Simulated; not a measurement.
## MoSi2, response to strain

The reference is MoSi$_{2}$ (space group P6_222, No. 180; a = 4.613 Å, c = 6.609 Å; a cell from a computed database, its experimental status unchecked). Axes: x lies along a and z along c of the hexagonal cell.

Strains are applied to the cell and any free atomic positions relax; under stress the whole cell relaxes.

Levels (PAW, earlier PAW set): PBE (420 eV, no spin-orbit coupling); r2SCAN (500 eV, no spin-orbit coupling).

The base cell above is that of PBE; each level relaxes its own structures.

Notes on the quantities. energy relative to the base: free energy F.

| case | energy relative to the base, PBE | energy relative to the base, r2SCAN |
|---|---|---|
| isotropic strain −4.51 % | +188 meV/atom | +198 meV/atom |
| isotropic strain +1.19 % | +11 meV/atom | +11 meV/atom |
| uniaxial strain ε_yy = −1.26 % | +2.8 meV/atom | ___ |
| uniaxial stress, 5 GPa compression along z | +2.8 meV/atom | ___ |
| uniaxial stress, 1 GPa compression along z | +0.1 meV/atom | +0.1 meV/atom |
| tensor shear ε_xy = −0.40 % | +0.4 meV/atom | ___ |
| uniaxial stress, 1 GPa tension along z | +0.1 meV/atom | +0.1 meV/atom |
| uniaxial stress, 1 GPa tension along x | +0.1 meV/atom | ___ |

Question: Complete the table.

Answer: 
- uniaxial strain ε_yy = −1.26 %, energy relative to the base, r2SCAN: +3.0 meV/atom
- uniaxial stress, 5 GPa compression along z, energy relative to the base, r2SCAN: +2.6 meV/atom
- tensor shear ε_xy = −0.40 %, energy relative to the base, r2SCAN: +0.5 meV/atom
- uniaxial stress, 1 GPa tension along x, energy relative to the base, r2SCAN: +0.1 meV/atom

The two levels differ by at most about 10 meV/atom. Near ties aside, they put the cases in the same order.

The mesh was chosen for an insulator and is coarse for the gapless case. Beyond what the load breaks, stability against distortions was not tested. The final runs are not spin-polarised.
